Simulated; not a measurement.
**Convergence series on the (111) slab of HfC (cut from a parent of space group no. 225; 16 atoms in the cell)**

```
CELL_PARAMETERS angstrom
      6.61940     0.00000     0.00000
      3.30970     5.73257     0.00000
      0.00000     0.00000    18.01340
ATOMIC_POSITIONS crystal
  Hf 0.51821 0.86590 0.46287
  Hf 0.01821 0.36590 0.46287
  Hf 0.51821 0.36590 0.46287
  Hf 0.01821 0.86590 0.46287
  Hf 0.18487 0.53256 0.61140
  Hf 0.68487 0.03256 0.61140
  Hf 0.18487 0.03256 0.61140
  Hf 0.68487 0.53256 0.61140
  C  0.68487 0.03256 0.38860
  C  0.18487 0.53256 0.38860
  C  0.68487 0.53256 0.38860
  C  0.18487 0.03256 0.38860
  C  0.35154 0.69923 0.53713
  C  0.85154 0.19923 0.53713
  C  0.35154 0.19923 0.53713
  C  0.85154 0.69923 0.53713
```

Level of theory: revPBE, PAW files made with PBE (plane waves).

The starting cell comes from a database of computed structures (which also holds hypothetical and non-ambient phases and stackings), without a prior relaxation at this level. The slab is cut from that crystal, and its faces are unrelaxed. Its lattice was rescaled in the plane by a random factor within 2.5 % of one. Spin polarisation is off, though cut faces can carry moments; the slab shows no gap. The two faces of this cut differ, and no dipole correction was used. In the base run, forces exceed 1 eV/Å.

Held fixed: kpoints.mp_grid.grid = 3 3 1; hamiltonian.xc = revpbe; hamiltonian.pseudopotentials = {kind: paw} (the program's default PAW files); scf.occupations.method = methfessel_paxton; scf.occupations.width = 0.136 eV.

ΔF is the free energy per atom less that of the last row (28.0).

The series runs over vacuum between outermost atoms (Å) = 3.0; 4.0; 5.0; 6.0; 8.0; 10.0; 12.0; 14.0; 15.0; 18.0; 22.0; 28.0.

### Question
From which setting on does the largest force stay within 0.02 eV/Å of the last one?

### Answer
From vacuum between outermost atoms (Å) = 14.0 on; the one before it, at 1.672 eV/Å, is still off by more than 0.02 eV/Å. The last row gives 1.648 eV/Å, which is not yet a converged limit: the force still falls slowly with the vacuum, as expected for a slab with two different faces and no dipole correction. The setting found here therefore holds only against the last row.

```tsv
vacuum between outermost atoms (Å)	ΔF (meV/atom)	largest force (eV/Å)	plane waves	iterations
3.0	-285.2	1.764	5231	15
4.0	-43.3	1.825	5919	13
5.0	-16.4	1.737	6643	15
6.0	-11.1	1.726	7389	17
8.0	-6.3	1.701	8861	16
10.0	-4.0	1.684	10379	17
12.0	-2.7	1.672	11801	18
14.0	-1.95	1.665	13249	18
15.0	-1.67	1.662	14019	16
18.0	-1.02	1.657	16273	19
22.0	-0.47	1.652	19203	19
28.0	0.00	1.648	23567	20
```

Keys are those of the program.
